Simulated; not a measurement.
A computed series for NbN: pressure series

Base system: NbN in the rock salt structure (space group Fm-3m, No. 225; a = 4.411 Å).

Cell and atoms are relaxed at each pressure.

All numbers come from r2SCAN, PAW, 500 eV (no spin-orbit coupling).

```tsv
pressure (GPa)	volume per atom (Å³/atom)
-2	10.798
-1	?
0	10.730
1.8	10.671
4.2	10.595
18	10.207
30	9.921
45	9.614
60	9.348
```

Fit the third-order Birch–Murnaghan form P(V) = (3B₀/2)[(V₀/V)^(7/3) − (V₀/V)^(5/3)]·[1 + (3/4)(B₀′ − 4)((V₀/V)^(2/3) − 1)] (squares taken in P) to the rows shown and predict the withheld row.

Least squares on the printed values gives V₀ = 10.730 Å³/atom, B₀ = 323 GPa, B₀′ = 4.3; this predicts 10.764 Å³/atom, and the run gives 10.763 Å³/atom, in agreement.

Measured bulk modulus of NbN: 292 GPa (temperature not stated; as listed in arXiv:1102.4063); the computed value is for a static lattice, so the two differ by thermal effects too.

Load acts through the strain it causes; cell and atoms are relaxed under it. No phonon test of stability was made. No other phases were tried under pressure. The final runs are not spin-polarised.
